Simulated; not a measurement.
Start from Ge₂Sb₂Te₅ in the Kooi stacking, Te–Sb–Te–Ge–Te–Ge–Te–Sb–Te (space group P-3m1, No. 164; a = 4.223 Å, c = 16.871 Å). Axes: x lies along a and z along c of the hexagonal cell, with the central Te at the origin and Ge at ±(2/3, 1/3, 0.100).

Level of theory: PBEsol (PAW, no spin-orbit coupling).

For the base:

Shortest interatomic distance: 2.948 Å

The change: uniaxial strain ε_xx = −0.59 %, all other strain components held at zero, atoms relaxed at fixed cell.

### Question
Predict the new largest internal atomic displacement, stress and shortest interatomic distance.

### Answer
The largest internal atomic displacement comes out as 0.014 Å; the stress (xx, yy, zz, yz, xz, xy; compression positive) amounts to (0.54, 0.12, 0.15, 0.10, 0.00, 0.00) GPa; the shortest interatomic distance shrinks by 0.007 Å (2.948 Å → 2.941 Å).

No phonon test of stability was made.
